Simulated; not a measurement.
**BeS, response to strain**

Take BeS in the zinc blende structure (space group F-43m, No. 216; a = 4.796 Å) as the base. Axes: x, y, z lie along the cube axes.

Strains are applied to the cell and any free atomic positions relax; under biaxial strain the out-of-plane vector relaxes too.

Level of theory: LDA, PAW, 420 eV (spin-orbit coupling left out).

| variant | ratio −ε⊥/ε∥ | electron mass | gap character |
|---|---|---|---|
| base | – | 0.80 mₑ along k, 0.28 mₑ across (at X) | – |
| biaxial strain −2.50 %, plane normal [001], relaxed out of plane | 0.80 | 0.76 mₑ along k, 0.28 mₑ across (at X) | indirect, Γ → X |
| biaxial strain −1.00 %, plane normal [001], relaxed out of plane | ? | 0.78 mₑ along k, 0.28 mₑ across (at X) | indirect, Γ → X |
| biaxial strain −0.50 %, plane normal [001], relaxed out of plane | – | 0.79 mₑ along k, 0.28 mₑ across (at X) | indirect, Γ → X |
| biaxial strain +0.50 %, plane normal [001], relaxed out of plane | – | 0.79 mₑ along k, 0.28 mₑ across (at X) | indirect, Γ → M |
| biaxial strain +1.00 %, plane normal [001], relaxed out of plane | 0.83 | 0.78 mₑ along k, 0.28 mₑ across (at X) | indirect, Γ → M |
| biaxial strain +1.50 %, plane normal [001], relaxed out of plane | 0.83 | 0.76 mₑ along k, 0.29 mₑ across (at X) | indirect, Γ → M |
| biaxial strain +2.00 %, plane normal [001], relaxed out of plane | 0.84 | 0.77 mₑ along k, 0.29 mₑ across (at X) | indirect, Γ → M |
| biaxial strain +2.50 %, plane normal [001], relaxed out of plane | 0.84 | 0.75 mₑ along k, 0.30 mₑ across (at X) | indirect, Γ → M |
| biaxial strain +3.00 %, plane normal [001], relaxed out of plane | 0.85 | 0.73 mₑ along k, 0.30 mₑ across (at X) | indirect, Γ → M |

Task: Some entries are withheld; estimate them.

Result: 
- biaxial strain −1.00 %, plane normal [001], relaxed out of plane, ratio −ε⊥/ε∥: 0.81

Effective masses come from finite differences of ±0.01 Å⁻¹. Along k means along the line from Γ to the band edge. No phonon test of stability was made. Labels in the gap column are those of the standard path for the strained, tetragonal cell; the mass column names the point of the cubic parent. The tetragonal M under tensile strain is the cubic X point along z, so both columns mean the same band edge.
